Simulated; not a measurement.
Mg (hcp), pyramidal II {11-22} plane, cut in the gap of 1.36 Å, slip along 1/3<11-23>. One fault in a tilted periodic cell of 12 layers (16.333 Å high, held); atoms relax along the normal alone, which with the held height raises the peaks somewhat. Slip vector 6.099 Å long. k-points: Γ-centred 7×7×3 mesh; occupations: Fermi-Dirac, 0.10 eV; spin polarisation not allowed. Spin-orbit coupling is left out.

Q: Predict the shape of the fault-energy line (peak, inner minima, steepest slope) from the program with PBE.

A: 
- highest fault energy on the line: 533 mJ/m² at 0.33 of the slip
- inner minima (faults that can rest on this line): none on the points computed
- steepest rise (ideal shear stress of rigid slip, from neighbouring points): 4.4 GPa
- pressure of the held cell at the peak: 0.94 GPa
(fraction of slip, γ (mJ/m²)): (0.000, 0); (0.056, 53); (0.111, 190); (0.167, 340); (0.222, 457); (0.278, 522); (0.333, 533); (0.389, 493); (0.444, 422); (0.500, 349); (0.556, 295); (0.611, 269); (0.667, 269); (0.722, 277); (0.778, 270); (0.833, 227); (0.889, 145); (0.944, 49)
